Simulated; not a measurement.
Results of PBEsol (plane waves, PAW) for L1₂ (Cu3Au-type) Pt3Co.

Run with plane-wave cutoff 520 eV, 14×14×14 k mesh, Fermi–Dirac smearing 0.05 eV, spin-polarised with parallel moments, scalar-relativistic PAW data made under PBE.

Equation-of-state points:

| V (Å³/atom) | E − E_lowest (meV/atom) | P (GPa) |
|---|---|---|
| 13.209 | 47.40 | 19.25 |
| 13.490 | 20.12 | 12.01 |
| 13.771 | 4.78 | 5.61 |
| 14.052 | 0.00 | -0.04 |
| 14.333 | 4.53 | -5.02 |
| 14.614 | 17.27 | -9.41 |
| 14.895 | 37.25 | -13.28 |

**Question.** Estimate the bulk modulus and its pressure derivative from these points.

**Answer.** V0 = 14.050 Å³/atom, B0 = 265 GPa, B′ = 5.3 (fit to the energies at full precision).

Spin–orbit coupling is not included.

Computed values are for the static lattice.

It cost roughly 8 core-minutes of CPU time.
